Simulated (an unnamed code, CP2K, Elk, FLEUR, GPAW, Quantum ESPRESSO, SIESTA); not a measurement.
**MgAl₂C₂ (P-3m1, 5 atoms in the cell) computed with different codes at matched settings**

Self-consistent single point.

```
Mg(AlC)2
1.0
    3.34691     0.00000     0.00000
   -1.67345     2.89851     0.00000
    0.00000     0.00000     5.74859
Mg Al C
1 2 2
Direct
  0.00000   0.00000   0.00000
  0.66667   0.33333   0.35001
  0.33333   0.66667   0.64999
  0.33333   0.66667   0.27008
  0.66667   0.33333   0.72992
```

All programs got the same cell, k-point mesh and kind of occupations (some realise fixed ones as a very narrow smearing) (in the unnamed code's words: kpoints.mp_grid.grid = 8 8 4; scf.occupations.method = fixed); potentials, basis and cutoffs are each program's usual ones.

```csv
code,model,largest force (eV/Å),gap on the mesh (eV),k-points,cutoff
SIESTA,"GGA PBEsol, numerical atomic orbitals DZP, PseudoDojo PBEsol standard norm-conserving potentials (rewritten from UPF to PSML)",0.292,1.767,150,grid 400 Ry
Elk,"PBEsol, all-electron FP-LAPW, Elk's shipped species files, LAPW+lo basis",–,1.781,35,rgkmax 8
FLEUR,"PBEsol, all-electron FLAPW (FLEUR), scalar-relativistic valence",–,1.808,35,Kmax 4.3 1/bohr
unnamed code,"PBEsol, default PAW files made with PBE",0.162,1.806,35,30.9 Ry
GPAW,"PBEsol, GPAW PAW datasets PBEsol (made by gpaw-setup)",0.208,1.797,35,900 eV
CP2K,"PBEsol, GPW, DZVP-MOLOPT-SR-GTH basis, GTH-PBE potentials (GTH_POTENTIALS)",0.031,1.811,132,grid 1000 Ry
Quantum ESPRESSO,"PBEsol, GBRV 1.5 ultrasoft (PBESOL) pseudopotentials",0.166,1.803,35,40 Ry
```

A dash marks a value that a program does not give, or that is left out as unsure.

Gaps are read on the mesh. Another mesh or the band path gives a smaller gap, so these values are not converged in the mesh.

The spread over the programs that give each value: largest force within 0.261 eV/Å; gap on the mesh within 0.044 eV.

The starting cell comes from a database of computed structures (which also holds hypothetical and non-ambient phases and stackings), without a prior relaxation at this level. Its lattice was rescaled by a random factor within 2.5 % of one. On the unnamed code's run: In the base run, with a pressure of about 4 GPa the cell is away from its equilibrium volume at this level.

**Question.** Why do the programs differ, and what cannot be compared?

**Answer.** Differences of this kind can come from the potentials, where these differ, and from what each basis and cutoff leave unconverged. The zero of total energies and Fermi levels follows the potentials and each program's conventions, so they are not compared here. SIESTA and CP2K use small atom-centred bases, whose incompleteness enters pressures, forces and empty levels differently from a plane-wave cutoff. Elk and FLEUR treat all electrons, but the usual bases taken here (sphere radii, linearisation, local orbitals, empty states) were not tested for convergence, so the values are no reference for the others. The programs reduce the same mesh by symmetry to different extents, which changes the work and not the result. In the pressure, SIESTA (by 3.78) and CP2K (by 1.61) lie more than 1 GPa from the median of the plane-wave programs. In the force vectors, SIESTA (by 0.126) and CP2K (by 0.174) lie more than 0.08 eV/Å from the median of the plane-wave programs.

Left out of this page: ABINIT (with a known weakness of the program).

The unnamed code is an electronic-structure program.

Keys are those of the unnamed code.
